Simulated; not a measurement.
System: wurtzite ZnTe (metastable phase). Method: BLYP (PAW).

Run with plane-wave cutoff 520 eV, 12×12×6 k mesh (along the axes of the cell as run), Fermi–Dirac smearing 0.01 eV, scalar-relativistic PAW data made under PBE.

Shape and atoms are relaxed at each volume.

The direct gap at Γ against volume; x = 100 ln(V/31.525 Å³). One gap is withheld.

```json
[
 {"V (Å³/atom)": "30.264", "x": "-4.08", "gap (eV)": "0.871"},
 {"V (Å³/atom)": "30.895", "x": "-2.02", "gap (eV)": "0.782"},
 {"V (Å³/atom)": "31.525", "x": "0.00", "gap (eV)": "0.691"},
 {"V (Å³/atom)": "32.156", "x": "1.98", "gap (eV)": "0.605"},
 {"V (Å³/atom)": "32.786", "x": "3.92", "gap (eV)": "?"}
]
```

Problem. Fit a straight line to the rows shown, give the volume deformation potential and predict the withheld gap.

Solution. Means of the 4 rows: x̄ = -1.030, ȳ = 0.7372 eV. Σ(x − x̄)(y − ȳ) = -0.8980 and Σ(x − x̄)² = 20.404, so the slope is -0.0440 eV per unit of x, and dE_g/d ln V = -4.4 eV. At x = 3.92: 0.7372 + (-0.0440) × (3.92 − (-1.030)) = 0.519 eV. The run gives 0.527 eV, 0.008 eV above the line.

Spin–orbit coupling is not included; with these elements it can move the gap by several tenths of an eV or more.

Note: the relaxed cell's volume is just under a tenth larger than the published one (31.525 against 28.688 Å³/atom); BLYP typically overestimates the volumes of such solids.

The program is a quantum-chemistry and plane-wave code.
